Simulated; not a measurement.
## BiOF: pressure series

The parent structure is BiOF (space group P4/nmm, No. 129; a = 3.737 Å, c = 6.163 Å).

Cell and atoms are relaxed at each pressure.

Levels (PAW): PBEsol (420 eV, scalar-relativistic without spin-orbit coupling); HSE06 (420 eV, scalar-relativistic without spin-orbit coupling).

Band gaps by level, all at the geometries relaxed with PBEsol:

```
case               PBEsol    HSE06
----------------  -------  -------
base              3.17 eV  4.53 eV
pressure −2 GPa   3.11 eV  4.47 eV
pressure −1 GPa   3.14 eV  4.50 eV
pressure 0.7 GPa  3.19 eV  4.55 eV
pressure 1.5 GPa  3.21 eV  4.58 eV
pressure 3 GPa    3.26 eV  4.62 eV
pressure 5 GPa    3.31 eV  4.67 eV
pressure 10 GPa   3.43 eV  4.80 eV
```

Single points use the geometry relaxed with PBEsol. HSE06 was sampled on its mesh, a few special points and the semilocal edge points, so its gap is an upper bound. With Bi present, leaving out spin-orbit coupling can change the band edges. Load acts through the strain it causes; cell and atoms are relaxed under it. No phonon test of stability was made. Competing high-pressure phases were not computed.
